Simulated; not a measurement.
```
CELL_PARAMETERS angstrom
      3.53943     0.00000     0.00000
     -1.76971     3.06524     0.00000
      0.00000     0.00000    32.30741
ATOMIC_POSITIONS crystal
  Pb 0.00000 0.00000 0.99947
  Pb 0.33333 0.66667 0.09037
  Pb 0.00000 0.00000 0.18164
  Pb 0.33333 0.66667 0.27259
  Pb 0.00000 0.00000 0.36361
  Pb 0.33333 0.66667 0.45457
  Pb 0.00000 0.00000 0.54559
  Pb 0.33333 0.66667 0.63655
  Pb 0.00000 0.00000 0.72781
  Pb 0.33333 0.66667 0.81871
  Pb 0.66667 0.33333 0.90909
```

All values below come from PBE (plane waves to 420 eV, PAW). Spin–orbit coupling is left out, though it is strong in Pb and can shift the fault energy. Its k-point mesh 27×27×4, Fermi–Dirac width 0.1 eV.

Task: This stack holds a planar fault. Which, and at what energy?

Result: 1 × E fault in 2H of Pb (in a parent form that need not be the stable one), layers chhhhhhhhcc; about -60 mJ/m² each.
